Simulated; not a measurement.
## A computed series for CsSnI3: response to strain

Consider CsSnI₃ in the cubic perovskite structure (space group Pm-3m, No. 221; a = 6.131 Å).

Strains are applied to the cell and any free atomic positions relax.

The values are results of PBEsol (PAW; 420 eV plane waves; spin-orbit coupling left out), not measurements.

Notes on the quantities. energy relative to the base: free energy F.

| change | energy relative to the base | volume per atom | pressure |
|---|---|---|---|
| base | 0 meV/atom | 46.08 Å³ | 0.0 GPa |
| isotropic strain −3.00 % | +24 meV/atom | 42.06 Å³ | 2.1 GPa |
| isotropic strain −2.40 % | +15 meV/atom | 42.84 Å³ | 1.6 GPa |
| isotropic strain −1.80 % | +8.1 meV/atom | 43.64 Å³ | 1.1 GPa |
| isotropic strain −1.20 % | +3.5 meV/atom | 44.44 Å³ | 0.7 GPa |
| isotropic strain −0.60 % | +0.9 meV/atom | 45.26 Å³ | 0.3 GPa |

No phonon test of stability was made. All final runs are without spin polarisation. Many cubic perovskites are stable only at high temperature; tilts and polar distortions were not tested.
